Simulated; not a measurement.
Cell and atoms of amorphous Zr$_{24}$O$_{48}$:

```
ZrO2
1.0
    9.80215    -0.20605    -0.17204
   -0.20605     9.57140     0.03665
   -0.17204     0.03665     9.64521
Zr O
24 48
Cartesian
  5.14688   7.77923   0.99464
  4.97926   4.42632   0.93334
  1.04987   5.35513   0.67477
  1.92440   2.42111   9.55215
  3.42288   0.77595   2.53723
  5.17954   1.41191   8.83841
  5.75191   2.83834   5.04579
  9.07067   8.30142   5.12225
  2.99157   4.04745   3.33252
  7.36435   5.07403   7.36929
  0.20015   1.70471   3.24816
  8.41692   2.78600   9.47162
  2.09492   7.11880   3.25635
  4.71614   7.02083   7.47927
  1.47557   8.70138   0.28080
  7.47010   8.71758   8.53419
  5.94648   6.03659   3.90458
  9.26467   5.05876   4.41618
  7.16253   0.31745   2.32626
  2.52590   0.45556   5.72682
  1.08358   6.52288   7.04974
  5.57261   9.18318   5.25527
  0.12748   2.68487   6.54323
  3.33201   4.05527   7.14329
  0.81455   7.22990   1.65178
  8.82491   6.20629   6.41310
  1.47207   0.82193   1.58401
  5.10748   8.77800   8.70189
  3.23862   8.32455   1.73967
  6.98316   4.52928   5.12260
  5.93814   6.07364   1.83164
  4.38248   6.26577   9.39787
  3.90620   3.10055   8.90884
  1.04016   8.56074   6.65795
  8.00949   6.62012   3.91582
  6.74726   1.26915   4.20610
  8.37999   1.80586   1.73642
  1.10406   5.09466   3.20092
  0.34755   0.96351   5.39377
  3.50761   2.70017   1.70266
  8.15500   3.17697   7.19276
  5.71843   8.33702   3.37175
  0.84960   4.56533   6.10726
  7.12218   8.42969   0.95583
  5.70646   7.09974   5.67005
  1.53336   6.94250   8.95178
  6.77118   6.83432   8.21090
  0.73420   6.95807   4.83487
  3.72295   6.11921   3.83758
  3.03218   6.06489   6.76070
  7.19759   1.10196   8.85128
  1.71787   4.35706   8.61610
  5.30573   4.82189   7.26941
  5.38306   1.76426   6.77915
  6.47185   3.30092   0.09831
  9.34334   8.64963   8.92339
  2.20831   2.21694   6.87378
  4.27275   0.98645   4.42213
  5.24547   4.00519   3.10042
  7.49714   8.96894   6.30541
  3.86460   8.77870   6.38443
  3.86890   3.68479   5.21410
  2.09997   2.21910   3.80525
  8.73804   4.83522   9.16804
  9.21184   2.98842   4.27081
  2.97430   5.14300   1.48231
  2.90584   0.60666   9.16917
  5.30325   0.65216   1.37899
  0.63329   3.34463   1.16069
  1.99966   9.08677   3.94132
  8.73053   9.27523   3.33357
  0.14181   2.00718   8.56685
```

Methods: PBE, scalar-relativistic without spin-orbit coupling; r2SCAN, scalar-relativistic without spin-orbit coupling; HSE06, scalar-relativistic without spin-orbit coupling. Neutral PBE cell, which sets pressure and energy: sampling: a 2×2×2 Γ-centred mesh; Fermi-Dirac width 0.02 eV; no spin polarisation. Exact exchange is cut at the faces of this 10 Å cell, which leaves hybrid gaps a finite-size error.

The cell was made by melting and quenching with the CHGNet potential and then relaxed with DFT. O atoms were pushed apart during the dynamics, to hinder bonds among them. The hot cell started wider than the set density and was brought back towards it in steps. It is the lowest in DFT energy of 2 quenches. It is a model cell: composition and starting density were chosen by hand, and all elements were melted together. No dispersion term was used. The quench was far faster than any real one, so the model tends to hold more defects than a real film. Values belong to this one cell and scatter from quench to quench. Volume and shape were free in the relaxation.

Question: Give the pressure, the energy against reference phases and the spacing of the highest filled and lowest empty levels.

Answer: 
The pressure on a 2×2×2 Γ-centred mesh is -0.04 GPa and the largest force and stress component on that mesh (the relaxation ran on the zone centre alone) is 0.10 eV/Å and 0.1 GPa. The energy relative to monoclinic ZrO2 (lowest mix at this level among the phases computed, not always the ambient ones) comes out as 153 meV/atom. The level gap on a 2×2×2 Γ-centred mesh (PBE) is 3.51 eV. The level gap at the zone centre (PBE) comes out as 3.58 eV and the level gap at the zone centre (r2SCAN) comes out as 4.04 eV. The level gap at the zone centre (HSE06) comes out as 5.11 eV and the distance between the nearest levels spread over more than a fifth of the atoms or a third of the atoms of their main element (six at least) (PBE, zone centre) is 3.67 eV.

Question: At PBE and the zone centre, how localised are the states just below and above the Fermi level (participation number: the atoms over which a state spreads)?

Answer: The highest filled state is spread over 12.3 atoms' worth, largest on O66, with weights by element (charge in smoothed Voronoi cells) O 0.96, Zr 0.04. The lowest empty state is spread over 21.6 atoms' worth, largest on Zr18, with weights by element (charge in smoothed Voronoi cells) Zr 0.65, O 0.35.

At PBE the highest filled level falls only a little short of a spread over a fifth of the atoms, and the level next below it already counts as extended. This is at most a weakly localised band tail, not a defect state held on one or two atoms.

Bonds are counted up to Zr-Zr 3.41 Å, Zr-O 2.86 Å, O-O 1.58 Å. Two cations that share two anions don't count as bonded, nor two that share one unless they lie closer than Zr-Zr 3.32 Å.
